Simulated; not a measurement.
```
CELL_PARAMETERS angstrom
      2.56497     0.00000     0.00000
     -1.28249     2.22133     0.00000
      0.00000     0.00000    31.49047
ATOMIC_POSITIONS crystal
  Cu 0.00000 0.00000 0.00002
  Cu 0.66667 0.33333 0.06675
  Cu 0.33333 0.66667 0.13325
  Cu 0.00000 0.00000 0.19998
  Cu 0.33333 0.66667 0.26667
  Cu 0.66667 0.33333 0.33336
  Cu 0.33333 0.66667 0.40009
  Cu 0.00000 0.00000 0.46658
  Cu 0.66667 0.33333 0.53331
  Cu 0.00000 0.00000 0.60000
  Cu 0.33333 0.66667 0.66669
  Cu 0.00000 0.00000 0.73342
  Cu 0.66667 0.33333 0.79991
  Cu 0.33333 0.66667 0.86664
  Cu 0.66667 0.33333 0.93333
```

Method: PBE (plane waves to 420 eV, PAW). Spin–orbit coupling is left out. Its k-point mesh 27×27×3, Fermi–Dirac width 0.1 eV.

Problem. Which polytype is this, and how does it compare with the cubic form?

Solution. Cu 15R (hcchc), stacking ACBABCBACABACBC, hexagonality 40 %, space group R-3m (a stacking that need not occur in nature); +3 meV/atom against 3C, layer spacing over a = 0.8185 (ideal 0.8165).
